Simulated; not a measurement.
## HfO2: alloy series

Base system: HfO2 in the fluorite structure (space group Fm-3m, No. 225; a = 5.058 Å).

The other end (x = 1) is ZrO2 in the fluorite structure (space group Fm-3m, No. 225): 10.98 Å³/atom, gap 3.89 eV; this end may not be an ambient phase.

Zr replaces a fraction x of Hf; each row is one arrangement (x, atoms in the cell, starting space group or random), fully relaxed.

Computed with Kohn–Sham DFT with the r2SCAN functional, run with PAW and 500 eV plane waves, no SOC.

```tsv
Zr fraction x	volume per atom (Å³/atom)
0	10.786
0.25 (C2/m, 12 atoms)	?
0.333 (P-3m1, 9 atoms)	10.852
0.333 (Immm, 9 atoms)	10.852
0.5 (I4_1/amd, 12 atoms)	10.885
0.75 (P4/mmm, 12 atoms)	10.935
0.75 (I4/mmm, 12 atoms)	10.935
0.75 (Pmmm, 12 atoms)	10.935
1	10.985
```

### Question
Fit V(x) = (1 − x) V(0) + x V(1) − b x(1 − x) with the ends held (b = 0 is Vegard's rule) to the rows shown and predict the withheld row.

### Answer
Least squares on the printed values gives b = 0.00 Å³/atom, against 10.836 Å³/atom from the straight line alone (largest residual 0.000 Å³/atom); this predicts 10.835 Å³/atom, and the run gives 10.836 Å³/atom, in agreement.

These are small ordered cells, not random alloys; other orderings at the same x differ. With Hf present, leaving out spin-orbit coupling can change the band edges. Stability against distortions was not tested. This is not the structure that HfO2 has at room temperature and ambient pressure. This is not the structure that ZrO2 has at room temperature and ambient pressure.
